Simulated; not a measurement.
MoSi2 (C11b type), cell Si36Mo18, started from the crystal [in the run: it stayed crystalline; mean temperature 2166 K (target 2120 K); under uneven stress (diagonal components 0.9 GPa apart)]; MD at a mean temperature of 2166 K and a mean pressure of -0.1 GPa, 9.9 ps sampled (in preparation the cell's angles were held), k-points: 2x2x2 mesh shifted by half a step, no spin polarisation or spin-orbit coupling.

Prepared at the same level. On the run's last frame a denser k-mesh moved the forces by 0.022 eV/Å rms, the static pressure by 0.06 GPa and the free energy by 0 meV/atom, which is about how far such values are converged. Warnings of the run: stress scf threshold loose, symmetry auto disabled.

Q: Predict the density; volume per atom; Mo-Si-Mo angle; coordination of Mo (bonds up to Mo-Si 3.50 Å) from PBE run with an electronic-structure code.

A: 
density: 5.80 g/cm³
volume per atom: 14.5 Å³
Mo-Si-Mo angle: mean 102°, spread 23°, most frequent near 118°
coordination of Mo (bonds up to Mo-Si 3.50 Å): 10.00 (10-fold 99 %)
